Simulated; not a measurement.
Pb on the Br site in orthorhombic CsPbBr3 (start: the Br(1) site; 80-site cell, 1×2×1 shifted sampling). Level of theory: PBE, PAW (plane waves to 420 eV). Total energies of the localised charge states, counted from that of charge +3, and their image corrections (point charge with alignment); the host's valence-band maximum lies at 2.748 eV on the cells' energy zero and its gap is 2.13 eV. Spin–orbit coupling is left out; it would lower the Pb 6p conduction band strongly and narrow the gap, so whether the upper levels stay inside the gap depends on it.

| charge | moment (μB) | E − E(first) (eV) | correction (eV) |
|---|---|---|---|
| +3 | not spin-polarised | 0.000 | 0.585 |
| +2 | 1.0 | 4.569 | 0.293 |
| +1 | not spin-polarised | 8.524 | 0.099 |
| 0 | 1.0 | 13.084 | 0.000 |

**Question.** Derive the transition levels above the valence-band maximum and say which of them are thermodynamic.

**Answer.** A level is the Fermi energy at which two charges have equal formation energy: ε(q/q′) = [E(q′) + corr(q′) − E(q) − corr(q)] / (q − q′) − E_VBM.
ε(+3/+2) = [(4.569 + 0.293) − (0.000 + 0.585)] / 1 − 2.748 = 1.53 eV
ε(+2/+1) = [(8.524 + 0.099) − (4.569 + 0.293)] / 1 − 2.748 = 1.01 eV
ε(+1/0) = [(13.084 + 0.000) − (8.524 + 0.099)] / 1 − 2.748 = 1.71 eV
Charge +2 lies above the lower envelope where its neighbours cross, so the level that counts is ε(+3/+1) = [(8.524 + 0.099) − (0.000 + 0.585)] / 2 − 2.748 = 1.27 eV.
Thermodynamic levels at least 0.1 eV inside the gap: (+3/+1) at 1.27 eV; (+1/0) at 1.71 eV. They hold to tenths of an eV in this cell. Charges with a result: +4, +3, +2, +1, 0. Others weren't obtained, and one of them could lie lower, also by skipping a charge. At charge +4 the carrier sat in host band states, shallow at most. The geometries come from one start. Flagged in the runs: a doubtful potential alignment, a host whose relaxation on this sampling wasn't shown to rest, a strain field that reaches the edge of the cell.
